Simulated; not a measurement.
```xyz
16
Lattice="0.0003 5.6771 5.6771 5.6792 -0.0004 5.6778 5.6791 5.6777 -0.0003" Properties=species:S:1:pos:R:3 pbc="T T T"
Ga     0.0018    -0.0048    -0.0004
Al     2.8660     2.8022    -0.0352
Ga     2.8589    -0.0323     2.8069
Ga     5.6837     2.8397     2.8347
Al    -0.0602     2.8362     2.8365
Al     2.8664     5.7065     2.8687
Ga     2.8586     2.8648     5.7054
Al     5.6175     5.6751     5.6754
As     1.4170     1.4287     1.4190
As     4.2442     4.2545     1.4166
As     4.2560     1.4175     4.2552
As     7.0974     4.2583     4.2699
As     1.4178     4.2532     4.2436
P      4.2618     7.0938     4.2547
P      4.2644     4.2547     7.0946
As     7.0967     7.0806     7.0930
```

The mixing enthalpy is taken against the end members in the zinc blende type, relaxed in the same cell and mesh, weighted by the products of the site fractions.

Values marked by level come from PBE (plane waves to 420 eV, PAW); PBE with spin-orbit coupling (plane waves to 420 eV, PAW). Geometries and values that name no level are of the first. Values not marked SOC have no spin–orbit coupling; PBE gaps are too small against experiment. Its k-point mesh 4×4×4, Fermi–Dirac width 0.01 eV.

Q: Give the composition and order of this alloy cell, and its volume, bond lengths, mixing enthalpy and gap.

A: A 16-atom cell of (Al,Ga)(P,As) started in the zinc blende structure, site fractions Al 0.500, Ga 0.500, P 0.250, As 0.750, short-range order 0.00 among the nearest mixed sites of the first mixed sublattice (0 is random, a negative value favours unlike neighbours), space group P1 as relaxed (close to Imm2, which the coordinates meet only roughly), an ordered arrangement, since the small cell repeats.
| Item | Value |
|---|---|
| volume per atom | 22.88 Å³ |
| As–Ga bonds (within 1.22 times the sum of covalent radii) | 2.471 Å on average, from 2.464 to 2.480 (14) |
| Al–As bonds (within 1.22 times the sum of covalent radii) | 2.476 Å on average, from 2.470 to 2.485 (10) |
| Al–P bonds (within 1.22 times the sum of covalent radii) | 2.417 Å on average, from 2.407 to 2.423 (6) |
| Ga–P bonds (within 1.22 times the sum of covalent radii) | 2.416 Å on average, from 2.416 to 2.416 (2) |
| mixing enthalpy per site of the first mixed sublattice | 11 meV |
| departure of the mean lattice parameter from Vegard's line | under 0.15 %, inside the noise of the relaxations |
| PBE gap over the mesh and listed points off it | 0.91 eV |
| PBE+SOC gap over the mesh and listed points off it | 0.83 eV |
